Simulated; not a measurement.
Base system: PdP2 (space group C2/c, No. 15; a cell from a computed database, its experimental status unchecked).

```
CELL_PARAMETERS angstrom
      3.38895    -2.92290     0.00000
      3.38895     2.92290     0.00000
     -3.10391     0.00000     4.96500
ATOMIC_POSITIONS crystal
  P  0.06739 0.31222 0.33498
  P  0.93261 0.68778 0.66502
  P  0.68778 0.93261 0.16502
  P  0.31222 0.06739 0.83498
  Pd 0.50000 0.00000 0.50000
  Pd 0.00000 0.50000 0.00000
```

Cartesian axes are those of the cell as printed.

All numbers come from PBEsol (plane waves to 420 eV, PAW, scalar-relativistic without spin-orbit coupling).

It is then changed as follows: the cell is compressed by 3.00 % along z with no lateral relaxation, atoms relaxed at fixed cell.

**Question.** Predict the stress tensor and what it implies for the stiffness.

**Answer.** Stress of the strained cell less that of the base (GPa, compression positive):
```
   3.76    0.00   -2.23
   0.00    3.34    0.00
  -2.23    0.00    7.07
```

Then −Δσ_ii/ε with ε = -0.0300 gives secant stiffness values (nonlinear terms included at this strain): C33 ≈ 236 GPa, C13 ≈ 125 GPa and C23 ≈ 111 GPa.

As a check, the harmonic strain energy −½ V₀ Δσ:ε is 11 meV/atom; the computed energy rise is 11 meV/atom.

Stability against distortions was not tested.

The program is an electronic-structure code.
